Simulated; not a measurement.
The reference is ZnSe in the zinc blende structure (space group F-43m, No. 216; a = 5.634 Å).

Modification: Cd takes the place of Zn on all its sites, then cell and atoms are relaxed.

Levels (PAW): PBEsol (420 eV, without spin-orbit coupling); r2SCAN (500 eV, without spin-orbit coupling); HSE06 (420 eV, spin-orbit coupling left out).

One geometry, relaxed with PBEsol, under each level:

Notes on the quantities. hole mass: degenerate bands, along [100].

```csv
level,band gap,lowest conduction level above the VBM at special points,electron mass,hole mass,pressure
PBEsol,0.48 eV,Γ 0.48 eV; L 2.29 eV; X 3.01 eV; K 3.61 eV,0.049 mₑ (at Γ),"0.050, 0.66, 0.66 mₑ (at Γ)",0.00 GPa
r2SCAN,[?],[?],[?],[?],[?]
HSE06,1.55 eV,Γ 1.55 eV; L 3.38 eV; X 3.95 eV,–,–,–
```

### Question
Give the withheld r2SCAN results.

### Answer

- r2SCAN, band gap: 1.10 eV
- r2SCAN, lowest conduction level above the VBM at special points: Γ 1.10 eV; L 2.88 eV; X 3.47 eV; K 4.11 eV
- r2SCAN, electron mass: 0.096 mₑ (at Γ)
- r2SCAN, hole mass: 0.10, 0.67, 0.67 mₑ (at Γ)
- r2SCAN, pressure: 1.39 GPa

Single points use the geometry relaxed with PBEsol. Their cutoffs differ, which shifts pressures a little. Effective masses come from finite differences of ±0.01 Å⁻¹. No phonon test of stability was made.
